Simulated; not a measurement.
Functionals compared on O on the 1x1 (111) surface of ceria (cut with top plane O), one in a 2x2 cell, started at the site 'over O at depth 1.6 Å', in the program (plane waves, PAW). The structure was relaxed with PBE; the other rows are single points on it, each with its references at the same level. Cutoff 420 eV (500 eV for r2SCAN). The points keep PBE's geometry, so the relaxation of a polaron and the settling of charge on one site are left out.

Slab: 37 atoms, 7.8 Å thick at the start under the adsorbate (thin: gaps and levels are the slab's own); k 3x3x1, smearing 0.01 eV, dipole-corrected; 16 atoms held, the rest relaxed; symmetry of the start imposed, which keeps the added O on its threefold axis, so that it can't move sideways to bind a surface O as a peroxide (the energies are for this held site with its triplet-like O, not for the most stable one); spin-polarised, ending with about 2.0 μB a cell; orders that need a larger cell were not tried, no spin-orbit, no U, no dispersion correction. These notes are the PBE run's. RPBE: The program's check for a lower electronic state was not made. r2SCAN: The program's check for a lower electronic state was not made. HSE06: The program's check for a lower electronic state was not made. Adsorption energies are against ½ O2(g). A negative adsorption energy means that the adsorbate is more stable on the surface than in its reference.

```json
[
 {"functional": "PBE", "adsorption energy (eV)": "2.52", "gap of the slab on its k-mesh (eV)": "0.46", "highest filled level below the top vacuum level (eV)": "6.49", "magnetic moment of the cell (μB)": "2.00"},
 {"functional": "RPBE", "adsorption energy (eV)": "2.64", "gap of the slab on its k-mesh (eV)": "0.53", "highest filled level below the top vacuum level (eV)": "6.37", "magnetic moment of the cell (μB)": "2.00"},
 {"functional": "r2SCAN", "adsorption energy (eV)": "2.41", "gap of the slab on its k-mesh (eV)": "1.04", "highest filled level below the top vacuum level (eV)": "6.80", "magnetic moment of the cell (μB)": "2.00"},
 {"functional": "HSE06", "adsorption energy (eV)": "2.75", "gap of the slab on its k-mesh (eV)": "2.24", "highest filled level below the top vacuum level (eV)": "7.44", "magnetic moment of the cell (μB)": "2.00"}
]
```

The program is a first-principles code.
